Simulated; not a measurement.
**A computed series for KBr: response to strain**

The reference is KBr in the rock salt structure (space group Fm-3m, No. 225; a = 6.5491 Å). Axes: x, y, z lie along the cube axes.

Strains are applied to the cell and any free atomic positions relax; under biaxial strain the out-of-plane vector relaxes too.

The values are results of DFT with PBEsol, PAW potentials and a 420 eV plane-wave cutoff, scalar-relativistic without spin-orbit coupling, not measurements.

Notes on the quantities. energy relative to the base: free energy F; pressure: mean of the normal stresses, compression positive.

| change | energy relative to the base | electron mass | pressure | out-of-plane strain |
|---|---|---|---|---|
| base | 0 meV/atom | 0.37 mₑ (at Γ) | 0.1 kbar | – |
| biaxial strain −2.50 %, plane normal [111], relaxed out of plane | +3.1 meV/atom | 0.36 mₑ (at Γ) | ? | +2.70 % |
| biaxial strain −2.08 %, plane normal [111], relaxed out of plane | +2.1 meV/atom | 0.37 mₑ (at Γ) | 3.1 kbar | +2.26 % |
| biaxial strain −1.67 %, plane normal [111], relaxed out of plane | +1.4 meV/atom | 0.37 mₑ (at Γ) | ? | +1.83 % |
| biaxial strain −1.25 %, plane normal [111], relaxed out of plane | +0.8 meV/atom | 0.37 mₑ (at Γ) | 1.8 kbar | +1.39 % |
| biaxial strain −0.42 %, plane normal [111], relaxed out of plane | +0.1 meV/atom | 0.37 mₑ (at Γ) | 0.6 kbar | +0.50 % |
| biaxial strain +0.42 %, plane normal [111], relaxed out of plane | +0.1 meV/atom | 0.37 mₑ (at Γ) | -0.6 kbar | -0.42 % |
| biaxial strain +0.83 %, plane normal [111], relaxed out of plane | +0.3 meV/atom | 0.37 mₑ (at Γ) | -1.1 kbar | -0.87 % |
| biaxial strain +1.25 %, plane normal [111], relaxed out of plane | +0.7 meV/atom | 0.37 mₑ (at Γ) | -1.7 kbar | -1.34 % |
| biaxial strain +2.08 %, plane normal [111], relaxed out of plane | ? | 0.37 mₑ (at Γ) | -2.7 kbar | -2.28 % |

Task: Fill in the withheld entries from the trend.

Result: 
- biaxial strain −2.50 %, plane normal [111], relaxed out of plane, pressure: 3.8 kbar
- biaxial strain −1.67 %, plane normal [111], relaxed out of plane, pressure: 2.5 kbar
- biaxial strain +2.08 %, plane normal [111], relaxed out of plane, energy relative to the base: +1.9 meV/atom

The levels and masses belong to the bands next to the band gap. Effective masses come from finite differences of ±0.01 Å⁻¹. Stability against distortions was not tested.
